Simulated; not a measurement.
**Response to strain in TiC**

Start from TiC in the rock salt structure (space group Fm-3m, No. 225; relaxed with 0.1 eV smearing).

```xyz
2
Lattice="0.0000 2.1467 2.1467 2.1467 0.0000 2.1467 2.1467 2.1467 0.0000" Properties=species:S:1:pos:R:3 pbc="T T T"
Ti     0.0000     0.0000     0.0000
C      2.1467     2.1467     2.1467
```

Cartesian axes are those of the cell as printed.

Strains are applied to the cell and any free atomic positions relax.

All numbers come from PBEsol (PAW, without spin-orbit coupling).

Candidates:
(a) uniaxial strain ε_zz = +1.00 %
(b) uniaxial strain ε_zz = +3.00 %
(c) uniaxial strain ε_zz = +2.50 %
(d) uniaxial strain ε_zz = +0.50 %
(e) uniaxial strain ε_zz = +1.50 %

Notes on the quantities. energy relative to the base: free energy F.

Q: Order them by energy relative to the base, highest first.

A: (b) uniaxial strain ε_zz = +3.00 % (+14 meV/atom), (c) uniaxial strain ε_zz = +2.50 % (+9.8 meV/atom), (e) uniaxial strain ε_zz = +1.50 % (+3.6 meV/atom), (a) uniaxial strain ε_zz = +1.00 % (+1.6 meV/atom), (d) uniaxial strain ε_zz = +0.50 % (+0.4 meV/atom)…

No phonon test of stability was made. The final runs are not spin-polarised.
